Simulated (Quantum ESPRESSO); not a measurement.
Output of a Quantum ESPRESSO run (abridged):

```
     G-vector sticks info
     --------------------
     sticks:   dense  smooth     PW     G-vecs:    dense   smooth      PW
     Sum        2107    1675    499                64565    46063    7339

     bravais-lattice index     =           11
     lattice parameter (alat)  =      12.4028  a.u.
     unit-cell volume          =    1352.2886 (a.u.)^3
     number of atoms/cell      =           14
     number of atomic types    =            3
     number of electrons       =       124.00
     number of Kohn-Sham states=           74
     kinetic-energy cutoff     =      40.0000  Ry
     charge density cutoff     =     200.0000  Ry
     scf convergence threshold =      1.0E-10
     mixing beta               =       0.4000
     number of iterations used =            8  plain     mixing
     Exchange-correlation= SLA  PZ   NOGX NOGC
                           (   1   1   0   0   0   0   0)

     crystal axes: (cart. coord. in units of alat)
               a(1) = (   0.500000   0.705149   0.502570 )
               a(2) = (  -0.500000   0.705149   0.502570 )
               a(3) = (  -0.500000  -0.705149   0.502570 )

     reciprocal axes: (cart. coord. in units 2 pi/alat)
               b(1) = (  1.000000  0.000000  0.994886 )
               b(2) = ( -1.000000  0.709070  0.000000 )
               b(3) = (  0.000000 -0.709070  0.994886 )

     ./in_lda_v1.4.uspp.F.UPF
     Pseudo is Ultrasoft + core correction, Zval = 13.0
     Using radial grid of  889 points,  6 beta functions with:
     Q(r) pseudized with  6 coefficients,  rinner =    1.400   1.400   1.400
                                                       1.400   1.400

     ./n_lda_v1.2.uspp.F.UPF
     Pseudo is Ultrasoft + core correction, Zval =  5.0
     Using radial grid of  729 points,  4 beta functions with:
     Q(r) pseudized with  8 coefficients,  rinner =    0.900   0.900   0.900

     ./o_lda_v1.2.uspp.F.UPF
   [... lines left out ...]
         7        N      tau(   7) = (  -0.2500000  -0.6855039   0.2750568  )
         8        N      tau(   8) = (   0.2500000  -0.7247949   0.2750568  )
         9        O      tau(   9) = (  -0.7500000   0.0165428   0.2352532  )
        10        O      tau(  10) = (  -0.2500000  -0.0165428   0.2352532  )
        11        O      tau(  11) = (  -0.0121700  -0.3587095   0.5034649  )
        12        O      tau(  12) = (  -0.4878300  -0.3464399   0.0008946  )
        13        O      tau(  13) = (  -0.4878300  -0.3587095   0.5034649  )
        14        O      tau(  14) = (  -0.0121700  -0.3464399   0.0008946  )

     number of k points=    46  Marzari-Vanderbilt smearing, width (Ry)=  0.0073
                       cart. coord. in units 2pi/alat
        k(    1) = (   0.0000000   0.0000000   0.0000000), wk =   0.0092593
        k(    2) = (   0.0000000  -0.1181783   0.1658143), wk =   0.0370370
        k(    3) = (   0.0000000  -0.2363565   0.3316285), wk =   0.0370370
   [... 43 lines left out ...]

     Dense  grid:    64565 G-vectors     FFT dimensions: (  60,  60,  60)

     Smooth grid:    46063 G-vectors     FFT dimensions: (  50,  50,  50)

     Initial potential from superposition of free atoms

     starting charge     115.0000, renormalised to     124.0000
     Self-consistent Calculation

     iteration #  1     ecut=    40.00 Ry     beta= 0.40
     Davidson diagonalization with overlap
     ethr =  1.00E-02,  avg # of iterations =  2.9

     total energy              =   -1030.90368968 Ry
     estimated scf accuracy    <       9.53863180 Ry

     iteration #  2     ecut=    40.00 Ry     beta= 0.40
     Davidson diagonalization with overlap
     ethr =  7.69E-03,  avg # of iterations =  2.0

     total energy              =   -1032.71665522 Ry
     estimated scf accuracy    <       1.11964835 Ry

     iteration #  3     ecut=    40.00 Ry     beta= 0.40
     Davidson diagonalization with overlap
     ethr =  9.03E-04,  avg # of iterations =  2.0

     WARNING: integrated charge=   124.00103983, expected=   124.00000000

     total energy              =   -1032.90044621 Ry
     estimated scf accuracy    <       0.38023313 Ry

   [... 8 blocks of this kind left out ...]

     iteration # 12     ecut=    40.00 Ry     beta= 0.40
     Davidson diagonalization with overlap
     ethr =  2.76E-12,  avg # of iterations =  4.9

     total energy              =   -1032.94957001 Ry
     estimated scf accuracy    <          7.5E-10 Ry

     iteration # 13     ecut=    40.00 Ry     beta= 0.40
     Davidson diagonalization with overlap
     ethr =  6.06E-13,  avg # of iterations =  2.0
     End of self-consistent calculation

          k = 0.0000 0.0000 0.0000 (  5785 PWs)   bands (ev):

    -9.2413  -8.8416  -8.7875  -8.7685  -8.5399  -8.5326  -5.7626  -5.7361
    -4.8563  -4.8439  -4.8184  -4.7448  -4.6896  -4.6890  -4.6882  -4.6832
    -4.6029  -4.5970  -4.4674  -4.4517  -4.4384  -4.4198  -4.4136  -4.4030
    -4.3126  -4.3079  -4.2661  -4.2532  -4.1754  -4.1724  -4.0883  -4.0788
    -4.0757  -4.0194  -3.9462  -3.3940  -2.3593  -1.7136   1.8465   2.2428
     2.8823   2.8960   2.9177   4.1709   4.1758   5.2252   5.4063   5.5014
     5.9880   6.0971   6.1569   6.7728   6.8194   6.8369   6.8437   7.2601
     7.5623   7.6170   7.7408   8.1009   8.2005   8.3101   8.9221  10.7822
    11.8867  12.0884  12.2133  13.0646  13.5062  13.8003  14.1640  15.6029
    15.6518  15.7368

          k = 0.0000-0.1182 0.1658 (  5793 PWs)   bands (ev):

    -9.2047  -8.8272  -8.7927  -8.7644  -8.5684  -8.5572  -5.7700  -5.7509
    -4.8482  -4.8278  -4.7805  -4.7338  -4.6996  -4.6922  -4.6910  -4.6818
    -4.6262  -4.5996  -4.5079  -4.4882  -4.4365  -4.4276  -4.3796  -4.3495
    -4.3306  -4.2861  -4.2701  -4.2181  -4.1797  -4.1647  -4.1054  -4.0818
    -4.0289  -4.0256  -3.9490  -3.4464  -2.4405  -1.7908   1.9757   2.4117
     2.9735   2.9993   3.0566   4.2746   4.2757   5.2129   5.2722   5.4408
     5.9532   6.0108   6.1191   6.3193   6.7481   6.8150   6.8207   7.0933
     7.1038   7.5269   7.5625   7.9486   8.2132   8.8990   8.9803  11.1054
    12.1457  12.3198  12.4322  13.3655  13.4012  13.8947  14.4042  15.4971
    15.6295  15.8076

   [... 44 blocks of this kind left out ...]

     the Fermi energy is     8.9387 ev

!    total energy              =   -1032.94957001 Ry
     estimated scf accuracy    <          6.9E-11 Ry
     smearing contrib. (-TS)   =       0.00013207 Ry
     internal energy E=F+TS    =   -1032.94970207 Ry

     The total energy is F=E-TS. E is the sum of the following terms:
     one-electron contribution =    -290.89695380 Ry
     hartree contribution      =     246.39109984 Ry
     xc contribution           =    -277.17198783 Ry
     ewald contribution        =    -711.27186028 Ry

   [... lines left out ...]
     atom    2 type  1   force =     0.00000000    0.00000000   -0.01109906
     atom    3 type  1   force =     0.00000000    0.00057989    0.00327014
     atom    4 type  1   force =     0.00000000   -0.00057989    0.00327014
     atom    5 type  1   force =     0.00000000    0.00377149   -0.00261957
     atom    6 type  1   force =     0.00000000   -0.00377149   -0.00261957
     atom    7 type  2   force =     0.00000000    0.00738165    0.00994586
     atom    8 type  2   force =     0.00000000   -0.00738165    0.00994586
     atom    9 type  3   force =     0.00000000    0.00836118   -0.00215634
     atom   10 type  3   force =    -0.00000000   -0.00836118   -0.00215634
     atom   11 type  3   force =    -0.00791311   -0.00251257    0.00132949
     atom   12 type  3   force =     0.00791311    0.00251257    0.00132949
     atom   13 type  3   force =     0.00791311   -0.00251257    0.00132949
     atom   14 type  3   force =    -0.00791311    0.00251257    0.00132949

     Total force =     0.032393     Total SCF correction =     0.000046

          total   stress  (Ry/bohr**3)                   (kbar)     P=     -115.56
  -0.00077615  -0.00000000  -0.00000000         -114.18       -0.00       -0.00
  -0.00000000  -0.00079056   0.00000000           -0.00     -116.30        0.00
   0.00000000   0.00000000  -0.00079002            0.00        0.00     -116.22

   JOB DONE.
```

Task: Reconstruct the input of this run.

Result: Other spellings and defaults could give the same log, and not every line can be read from it. The input that was run (DFT, LDA (PZ), plane waves, GBRV 1.5 ultrasoft (LDA) pseudopotentials):

```fortran
&CONTROL
 calculation = 'scf',
 outdir = './out',
 pseudo_dir = './',
 tprnfor = .true.,
 tstress = .true.,
/
&SYSTEM
 ibrav = 11,
 A = 6.5632900000,
 B = 9.2562000000,
 C = 6.5970300000,
 nat = 14,
 ntyp = 3,
 ecutwfc = 40,
 ecutrho = 200,
 occupations = 'smearing',
 smearing = 'marzari-vanderbilt',
 degauss = 0.0073499,
/
&ELECTRONS
 conv_thr = 1.0d-10,
 mixing_beta = 0.4,
/
ATOMIC_SPECIES
In   114.8180  in_lda_v1.4.uspp.F.UPF
N     14.0070  n_lda_v1.2.uspp.F.UPF
O     15.9990  o_lda_v1.2.uspp.F.UPF
ATOMIC_POSITIONS {angstrom}
In    0.0000000000    0.0000000000    6.5397018093
In    0.0000000000   -4.6281000000    3.2411868093
In   -1.6408225000   -5.7022820100    0.0794282412
In   -1.6408225000    1.0741820100    3.3779432412
In   -1.6408225000   -2.2874847060    4.9402518858
In   -1.6408225000   -2.3406152940    1.6417368858
N    -1.6408225000   -4.4991611340    1.8052772595
N     1.6408225000   -4.7570388660    1.8052772595
O    -4.9224675000    0.1085752260    1.5440348715
O    -1.6408225000   -0.1085752260    1.5440348715
O    -0.0798752393   -2.3543144700    3.3043863567
O    -3.2017697607   -2.2737855300    0.0058713567
O    -3.2017697607   -2.3543144700    3.3043863567
O    -0.0798752393   -2.2737855300    0.0058713567
K_POINTS {automatic}
6 6 6  0 0 0
```

The starting cell comes from a database of computed structures (which also holds hypothetical and non-ambient phases and stackings), without a prior relaxation at this level. With a pressure of about -12 GPa the cell is away from its equilibrium volume at this level. The run gives no clean gap (levels at the Fermi energy touch, overlap or are partly filled at this smearing), which alone does not show that the compound is a metal.
